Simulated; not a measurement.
Start of a relaxation of (CdO)6/(LuN)6 rock salt (001) superlattice on CdO:

```xyz
24
Lattice="3.3711 0.0000 0.0000 0.0000 3.3711 0.0000 0.0000 0.0000 28.5074" Properties=species:S:1:pos:R:3 pbc="T T T"
Cd     0.0000     0.0000     0.0000
O      1.6856     1.6856     0.0000
Cd     1.6856     1.6856     2.3841
O      0.0000     0.0000     2.3841
Cd     0.0000     0.0000     4.7682
O      1.6856     1.6856     4.7682
Cd     1.6856     1.6856     7.1523
O      0.0000     0.0000     7.1523
Cd     0.0000     0.0000     9.5364
O      1.6856     1.6856     9.5364
Cd     1.6856     1.6856    11.9205
O      0.0000     0.0000    11.9205
Lu     0.0000     0.0000    14.2961
N      1.6856     1.6856    14.2961
Lu     1.6856     1.6856    16.6632
N      0.0000     0.0000    16.6632
Lu     0.0000     0.0000    19.0303
N      1.6856     1.6856    19.0303
Lu     1.6856     1.6856    21.3975
N      0.0000     0.0000    21.3975
Lu     0.0000     0.0000    23.7646
N      1.6856     1.6856    23.7646
Lu     1.6856     1.6856    26.1318
N      0.0000     0.0000    26.1318
```

The numbers are results of PBE (plane waves to 420 eV, PAW), not measurements. No spin–orbit coupling. Its k-point mesh 9×9×1, Fermi–Dirac width 0.01 eV.

Held fixed: cell quantities a, b, angles; free forces relaxed under 0.02 eV/Å.

Question: What does it relax into, and how much energy is released?

Answer: The energy falls by 0.103 eV, and the end has space group P4/nmm, which the start had and the run cannot lower.

```xyz
24
Lattice="3.3711 0.0000 0.0000 0.0000 3.3711 0.0000 0.0000 0.0000 28.5485" Properties=species:S:1:pos:R:3 pbc="T T T"
Cd     0.0000     0.0000     0.0078
O      1.6856     1.6856    -0.0268
Cd     1.6856     1.6856     2.3939
O      0.0000     0.0000     2.3542
Cd     0.0000     0.0000     4.7753
O      1.6856     1.6856     4.7667
Cd     1.6856     1.6856     7.1624
O      0.0000     0.0000     7.1709
Cd     0.0000     0.0000     9.5438
O      1.6856     1.6856     9.5834
Cd     1.6856     1.6856    11.9298
O      0.0000     0.0000    11.9645
Lu     0.0000     0.0000    14.2534
N      1.6856     1.6856    14.3524
Lu     1.6856     1.6856    16.6663
N      0.0000     0.0000    16.6736
Lu     0.0000     0.0000    19.0496
N      1.6856     1.6856    19.0556
Lu     1.6856     1.6856    21.4365
N      0.0000     0.0000    21.4305
Lu     0.0000     0.0000    23.8198
N      1.6856     1.6856    23.8125
Lu     1.6856     1.6856    26.2328
N      0.0000     0.0000    26.1337
```
